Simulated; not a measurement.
## Band offsets of AlN against BP

Offsets in eV, AlN less BP, by the potential line-up in superlattices of n layers of BP and m of AlN; lattices are PBE's; HSE06 edges stand on the PBE line-up; where a layer carries a field, the mean of both interfaces. Materials are held in the type named, stable or not. "Left-cation" means that BP ends on boron at both interfaces, so that only B–N bonds cross them; the plain (110) interfaces are crossed by both B–N and Al–P bonds. Offsets of the two planes thus differ in interface bonding too.

Levels used, each named beside its values: PBE (plane waves to 420 eV, PAW); HSE06 (plane waves to 420 eV, PAW). Geometries and values that name no level are of the first. Scalar-relativistic, without spin–orbit coupling; PBE gaps are too small against experiment. HSE06 ran on meshes of its own (6×6×5, 6×5×6, 6×5×7); its edges and gaps are taken over the mesh and over extra points off it, mostly where PBE has its edges.

```json
[
 {"type and plane": "(1) zinc blende (001)", "in-plane lattice": "BP", "n/m": "6/6", "interfaces": "left-cation", "ΔEv PBE": "-1.77", "ΔEc PBE": "-0.05", "ΔEv HSE06": "-2.26", "ΔEc HSE06": "-0.07"},
 {"type and plane": "(2) zinc blende (110)", "in-plane lattice": "BP", "n/m": "7/7", "interfaces": "plain", "ΔEv PBE": "-2.50", "ΔEc PBE": "-0.72", "ΔEv HSE06": "-3.00", "ΔEc HSE06": "-0.74"},
 {"type and plane": "(3) zinc blende (110)", "in-plane lattice": "SiC", "n/m": "7/7", "interfaces": "plain", "ΔEv PBE": "-3.08", "ΔEc PBE": "-0.27", "ΔEv HSE06": "-3.60", "ΔEc HSE06": "-0.27"}
]
```
